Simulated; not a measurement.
Consider PtSe2 in the CdI2 type structure (space group P-3m1, No. 164; a = 3.739 Å, c = 4.635 Å; layered; relaxed with 0.1 eV smearing). Axes: x lies along a and z along c of the hexagonal cell.

Computed with Kohn–Sham DFT with the PBEsol-D3(BJ) functional, run with PAW and 420 eV plane waves, scalar-relativistic without spin-orbit coupling.

For the base:

The pressure comes out as 0.0 GPa. The shortest interatomic distance comes out as 2.500 Å.

One thing is altered: biaxial strain +2.00 %, plane normal [001], relaxed out of plane (Cartesian); in-plane vectors clamped, the third vector and the atoms free.

Q: Predict the new pressure and shortest interatomic distance.

A: The pressure (mean of the normal stresses, compression positive) goes from zero to -2.8 GPa; the shortest interatomic distance rises by 0.0166 Å (2.500 Å → 2.516 Å).

No phonon test of stability was made. All final runs are without spin polarisation.
